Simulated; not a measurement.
Base system: CdSiP₂ in the chalcopyrite structure (space group I-42d, No. 122; a = 5.724 Å, c = 10.582 Å). Axes: x, y, z lie along a, b, c of the conventional cell.

The values are results of PBE (PAW, no spin-orbit coupling), not measurements.

Strains are applied to the cell and any free atomic positions relax; under stress the whole cell relaxes.

One change was made to it. Results:

The band gap falls by 0.08 eV, from 1.42 eV to 1.34 eV; the electron mass goes from 0.70 mₑ along c, 0.28 mₑ across (at Γ) to 0.69 mₑ along z, 0.28 mₑ across (at Γ); the gap character remains direct at Γ; the shortest interatomic distance falls by 1.4 pm (227.3 pm → 225.9 pm).

Which change produced these results?
A) isotropic strain +1.80 %
B) uniaxial stress, 5 GPa compression along z
C) tensor shear ε_yz = −2.13 %

C, tensor shear ε_yz = −2.13 %. For comparison, the band gap in the other runs: isotropic strain +1.80 % gives 1.38 eV; uniaxial stress, 5 GPa compression along z gives 0.45 eV.

Effective masses come from finite differences of ±0.01 Å⁻¹. Stability under load was not tested beyond the relaxation. k-point labels follow each cell's own Brillouin zone.
